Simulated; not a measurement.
Starting structure for the (100) surface of germanium, 1 pair of surface atoms bonded, Sn on one of 2 surface atoms, no caps (bottom of the slab: built like the top, H on every dangling bond, free).

```
CELL_PARAMETERS angstrom
      8.14587     0.00000     0.00000
      0.00000     4.07294     0.00000
      0.00000     0.00000    31.00000
ATOMIC_POSITIONS crystal
  Ge 0.34679 0.00000 0.31047
  Ge 0.65321 0.00000 0.31047
  Ge 0.25000 0.50000 0.35692
  Ge 0.75000 0.50000 0.35692
  Ge 0.50000 0.50000 0.40337
  Ge 0.00000 0.50000 0.40337
  Ge 0.50000 0.00000 0.44982
  Ge 0.00000 0.00000 0.44982
  Ge 0.75000 0.00000 0.49627
  Ge 0.25000 0.00000 0.49627
  Ge 0.75000 0.50000 0.54272
  Ge 0.25000 0.50000 0.54272
  Ge 0.00000 0.50000 0.58918
  Ge 0.50000 0.50000 0.58918
  Ge 0.00000 0.00000 0.63563
  Ge 0.50000 0.00000 0.63563
  Ge 0.25000 0.00000 0.68208
  Ge 0.75000 0.00000 0.68208
  Sn 0.34679 0.50000 0.73821
  Ge 0.65321 0.50000 0.71885
  H  0.29356 0.00000 0.26179
  H  0.70644 0.00000 0.26179
```

Method: PBE (plane waves to 420 eV, PAW).

Set-up: 22 atoms, 14.8 Å thick at the start with caps and adatoms; mesh 4x7x1; 0.025 eV smearing; dipole correction on; 4 atoms held, the rest relaxed; held to the start's symmetry, so lower structures may exist; no spin (no spin-polarised run to compare, though such a face may carry moments), no spin-orbit, no U. Held atoms (counted from 1): 9, 10, 11, 12.

**Question.** Which atoms move most when this structure relaxes, how far, and what energy is gained?

**Answer.** the energy falls by 0.73 eV. In PBE it is, or lies within 0.01 eV a 1x1 cell of, the lowest of the 3 structures of its composition computed so far; subsurface sites and larger cells were not tried. Moves over a fifth of the largest (Å, atoms counted from 1):

```json
[
 {"atom": "Sn19", "Δx": "-0.35", "Δy": "0.00", "Δz": "0.21"},
 {"atom": "Ge20", "Δx": "-0.24", "Δy": "0.00", "Δz": "-0.13"},
 {"atom": "H22", "Δx": "0.12", "Δy": "0.00", "Δz": "0.22"},
 {"atom": "H21", "Δx": "-0.11", "Δy": "0.00", "Δz": "0.22"},
 {"atom": "Ge1", "Δx": "-0.01", "Δy": "0.00", "Δz": "0.17"},
 {"atom": "Ge2", "Δx": "0.02", "Δy": "0.00", "Δz": "0.17"},
 {"atom": "Ge5", "Δx": "0.00", "Δy": "0.00", "Δz": "0.12"},
 {"atom": "Ge6", "Δx": "0.00", "Δy": "0.00", "Δz": "-0.12"},
 {"atom": "Ge3", "Δx": "0.11", "Δy": "0.00", "Δz": "-0.01"},
 {"atom": "Ge4", "Δx": "-0.11", "Δy": "0.00", "Δz": "0.00"},
 {"atom": "Ge17", "Δx": "0.05", "Δy": "0.00", "Δz": "0.09"},
 {"atom": "Ge15", "Δx": "0.05", "Δy": "0.00", "Δz": "0.08"},
 {"atom": "Ge16", "Δx": "-0.06", "Δy": "0.00", "Δz": "-0.05"}
]
```

Path of the relaxation:

```
step  E − E_final (eV)  largest force component (eV/Å)
----  ----------------  ------------------------------
1                0.725                           1.477
2                0.133                           0.322
3                0.020                           0.170
4                0.002                           0.054
5                0.001                           0.046
6                0.000                           0.013
```
